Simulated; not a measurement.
Start from Fe2Si (space group P-3m1, No. 164; a = 3.883 Å, c = 4.776 Å; ferromagnetic; a cell from a computed database, its experimental status unchecked). Axes: x lies along a and z along c of the hexagonal cell.

Structures relaxed with PBEsol, PAW, 420 eV (scalar-relativistic without spin-orbit coupling), earlier PAW set.

Base:

Simulated powder pattern, Co Kα, λ = 1.79026 Å (kinematic, ideal powder, no thermal factors, no anomalous dispersion; the 8 strongest lines at most, above 2 %, up to 2θ = 90°):

| 2θ (°) | I/Imax (%) | hkl |
|---|---|---|
| 21.60 | 3.4 | (001) |
| 30.87 | 5.3 | (100) |
| 38.00 | 16 | (101) |
| 54.74 | 100 | (012) |
| 54.91 | 97 | (110) |
| 68.72 | 2.6 | (021) |
| 81.25 | 31 | (202) |

Modification: compressive biaxial strain of 4.04 % in the plane normal to [001], as in epitaxy on a mismatched substrate; the out-of-plane cell vector and the atoms relax.

**Question.** Where do the lines fall after the change?

**Answer.** 
Simulated powder pattern, Co Kα, λ = 1.79026 Å (kinematic, ideal powder, no thermal factors, no anomalous dispersion; the 8 strongest lines at most, above 2 %, up to 2θ = 90°):

```tsv
2θ (°)	I/Imax (%)	hkl
20.95	3.5	(001)
32.21	4.7	(100)
38.74	15	(101)
54.43	100	(012)
57.43	83	(110)
71.44	2.2	(021)
83.11	28	(202)
```

The indices refer to the base's conventional cell; one index is shown for lines that coincide.

Other magnetic orders, which the real material may have, were not ruled out. Without a gap, meshes like the base's 14×14×10 leave anisotropic stresses uncertain by several tenths of a GPa, and small strain energies with them. Stability against distortions was not tested.
